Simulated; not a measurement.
Base system: Ag in the fcc (Cu type) structure (space group Fm-3m, No. 225).

```xyz
1
Lattice="0.0000 2.0526 2.0526 2.0526 0.0000 2.0526 2.0526 2.0526 0.0000" Properties=species:S:1:pos:R:3 pbc="T T T"
Ag     0.0000     0.0000     0.0000
```

The other end (x = 1) is Cu in the fcc (Cu type) structure (space group Fm-3m, No. 225): 11.44 Å³/atom, gap zero.

Level of theory: Kohn–Sham DFT with the r2SCAN functional, run with PAW and 500 eV plane waves, spin-orbit coupling left out.

Before the change:

| Quantity | Result |
|---|---|
| Volume per atom | 17.30 Å³ |
| Band gap | zero |

It is then changed as follows: a fraction x = 0.25 of the Ag sites is given to Cu, ordered in a cell of 4 atoms (starting symmetry Cmmm) and fully relaxed.

Starting cell:

```yaml
crystal:
  lattice:
    - [0.00000, -1.99296, -1.99296]
    - [-3.98592, 1.99296, -1.99296]
    - [3.98592, 1.99296, -1.99296]
  atoms:
    - { symbol: Ag, position: [0.00000, 0.00000, 0.00000] }
    - { symbol: Cu, position: [0.50000, 0.00000, 0.50000] }
    - { symbol: Ag, position: [0.50000, 0.50000, 0.00000] }
    - { symbol: Ag, position: [0.00000, 0.50000, 0.50000] }
```

**Question.** Estimate the effect on the mixing energy, volume per atom and band gap.

**Answer.** The mixing energy is +0.09 eV/atom (to 0.01 eV only: unlike meshes or grids); the volume per atom drops by 1.352 Å³ to 15.94 Å³; the band gap is still zero.

Each cell is one ordered arrangement of few atoms, which overstates ordering effects compared with a random alloy. No phonon test of stability was made. All final runs are without spin polarisation.
